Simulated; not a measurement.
## SiH2Cl2 on Si(100)-2x1:H with two OH

The slab is Si(100) 2x1 dimer surface, one row of 4 dimers, 5 layers, bottom layer H-capped and fixed, every top atom capped by H; cell 7.7 x 15.3 Å; two neighbouring H replaced by OH; about 5 Å thick over the host's atoms, 24 atoms held; the lower dihydride is canted and the layers over it are shifted sideways by a few tenths of an Å, alike in all states. These are PBE-D3(BJ) (plane waves to 420 eV, PAW) values and carry that method's errors. k mesh 2 x 1 x 1. The slab states were run without spin polarisation. Results hold for this slab, coverage and mesh. Each barrier is the saddle point's height over the relaxed start (climbing-image NEB, finished by a saddle search where needed); no vibrational corrections are included. The saddle order is not shown. The ends were relaxed from one prepared geometry each.

| step | adsorption (eV) | barrier (eV) | reaction energy (eV) | product desorption (eV) | outcome |
|---|---|---|---|---|---|
| SiH2Cl2 exchanges a ligand with a surface O-H group and HCl forms | -0.43 | - | -0.32 | - | the path holds the step and a further gradual relaxation: its top lies 0.78 eV over the relaxed start, the energy is near +0.11 eV before the rise and -0.28 eV after the fall, and the fully relaxed end lies at -0.32 eV |
| the surface fragment of SiH2Cl2 exchanges a second ligand with a neighbouring O-H group, starting from the surface left by an earlier step (SiH2Cl2 exchanges a ligand with a surface O-H group and HCl forms), after HCl has left | - | 1.28 | 0.21 | 0.37 | single barrier |

A negative sign marks an exothermic change. Adsorption energies are against the free molecule and the surface state that the step starts from.
